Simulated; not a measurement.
(MgTe)3/(HgTe)11 zinc blende (001) superlattice on MgTe (MgTe held in this type, which need not be the stable form)

A (001) superlattice of 3 double layers of MgTe and 11 of HgTe (both in the zinc blende type), in-plane lattice that of MgTe; the cell holds Mg3Te14Hg11 (MgTe held in this type, which need not be the stable form).

Method: PBE (plane waves to 420 eV, PAW). No spin–orbit coupling; with elements this heavy it can move edges by tenths of an eV. Its k-point mesh 7×7×1, Fermi–Dirac width 0.01 eV.

| Item | Value |
|---|---|
| period | 47.34 Å |
| in-plane lattice vector | 4.603 Å |
| strain of bulk HgTe held on this lattice, in plane and along the normal | -2.12 %, then +2.77 % |
| PBE gap of the superlattice over the mesh and listed points off it | under 0.05 eV |

```yaml
crystal:
  lattice:
    - [4.60327, 0.00000, 0.00000]
    - [0.00000, 4.60327, 0.00000]
    - [0.00000, 0.00000, 47.34138]
  atoms:
    - { symbol: Mg, position: [0.00000, 0.00000, 0.00049] }
    - { symbol: Te, position: [0.50000, 0.00000, 0.03490] }
    - { symbol: Mg, position: [0.50000, 0.50000, 0.06930] }
    - { symbol: Te, position: [0.00000, 0.50000, 0.10369] }
    - { symbol: Mg, position: [0.00000, 0.00000, 0.13810] }
    - { symbol: Te, position: [0.50000, 0.00000, 0.17225] }
    - { symbol: Hg, position: [0.50000, 0.50000, 0.20849] }
    - { symbol: Te, position: [0.00000, 0.50000, 0.24452] }
    - { symbol: Hg, position: [0.00000, 0.00000, 0.28054] }
    - { symbol: Te, position: [0.50000, 0.00000, 0.31668] }
    - { symbol: Hg, position: [0.50000, 0.50000, 0.35273] }
    - { symbol: Te, position: [0.00000, 0.50000, 0.38887] }
    - { symbol: Hg, position: [0.00000, 0.00000, 0.42492] }
    - { symbol: Te, position: [0.50000, 0.00000, 0.46105] }
    - { symbol: Hg, position: [0.50000, 0.50000, 0.49711] }
    - { symbol: Te, position: [0.00000, 0.50000, 0.53322] }
    - { symbol: Hg, position: [0.00000, 0.00000, 0.56930] }
    - { symbol: Te, position: [0.50000, 0.00000, 0.60538] }
    - { symbol: Hg, position: [0.50000, 0.50000, 0.64148] }
    - { symbol: Te, position: [0.00000, 0.50000, 0.67754] }
    - { symbol: Hg, position: [0.00000, 0.00000, 0.71367] }
    - { symbol: Te, position: [0.50000, 0.00000, 0.74972] }
    - { symbol: Hg, position: [0.50000, 0.50000, 0.78586] }
    - { symbol: Te, position: [0.00000, 0.50000, 0.82191] }
    - { symbol: Hg, position: [0.00000, 0.00000, 0.85806] }
    - { symbol: Te, position: [0.50000, 0.00000, 0.89407] }
    - { symbol: Hg, position: [0.50000, 0.50000, 0.93010] }
    - { symbol: Te, position: [0.00000, 0.50000, 0.96634] }
```
